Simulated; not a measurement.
Start of a relaxation of GaSe on GaSe (facing Se atop Se, which symmetry holds and which is mostly a maximum against sliding):

```
CELL_PARAMETERS angstrom
      3.77091     0.00000     0.00000
     -1.88546     3.26571     0.00000
      0.00000     0.00000    30.70000
ATOMIC_POSITIONS crystal
  Se 0.66667 0.33333 0.29316
  Ga 0.33333 0.66667 0.33127
  Ga 0.33333 0.66667 0.41140
  Se 0.66667 0.33333 0.44951
  Se 0.66667 0.33333 0.55049
  Ga 0.00000 0.00000 0.58860
  Ga 0.00000 0.00000 0.66873
  Se 0.66667 0.33333 0.70684
```

Calculation: PBE (plane waves to 420 eV, PAW). No spin–orbit coupling. Its k-point mesh 9×9×1, Fermi–Dirac width 0.01 eV. A dipole correction is on.

Without a dispersion term the force test is met over a range of spacings. Held fixed: the whole cell; free forces relaxed under 0.012 eV/Å.

**Question.** What does it relax into, and how much energy is released?

**Answer.** The energy falls by 0.318 eV, and the end has space group P-3m1, which the start had and the run cannot lower; the largest move of an atom within the cell is 0.876 Å (Se1).

```
CELL_PARAMETERS angstrom
      3.77091     0.00000     0.00000
     -1.88546     3.26571     0.00000
      0.00000     0.00000    30.70000
ATOMIC_POSITIONS crystal
  Se 0.66667 0.33333 0.26464
  Ga 0.33333 0.66667 0.30345
  Ga 0.33333 0.66667 0.38379
  Se 0.66667 0.33333 0.42261
  Se 0.66667 0.33333 0.57739
  Ga 0.00000 0.00000 0.61621
  Ga 0.00000 0.00000 0.69655
  Se 0.66667 0.33333 0.73536
```
